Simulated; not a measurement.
InS monolayer (InS a predicted or substrate-bound sheet, here free), on its own PBE lattice.

```xyz
4
Lattice="3.8734 0.0000 0.0000 -1.9367 3.3545 0.0000 0.0000 0.0000 23.2000" Properties=species:S:1:pos:R:3 pbc="T T T"
S      1.9367     1.1182     9.0058
In     0.0000     2.2363    10.2008
In     0.0000     2.2363    12.9992
S      1.9367     1.1182    14.1942
```

Levels used, each named beside its values: PBE+D3(BJ) (plane waves to 420 eV, PAW); PBE+D3(BJ) with spin-orbit coupling (plane waves to 420 eV, PAW). Geometries and values that name no level are of the first. Values not marked SOC have no spin–orbit coupling; PBE gaps are too small against experiment. Its k-point mesh 9×9×1, Fermi–Dirac width 0.01 eV.

All levels ran on one geometry.

| level | mesh | gap (eV) |
|---|---|---|
| PBE | 9×9×1 | 1.86 |
| PBE+SOC | 9×9×1 | 1.86 |

Q: How far does spin–orbit coupling split the highest valence and lowest conduction bands at K?

A: The top two valence levels by 19 meV, the lowest two conduction levels by 78 meV (PBE+SOC). Neither band edge lies at K: the conduction minimum is at Γ, the valence maximum between Γ and K.
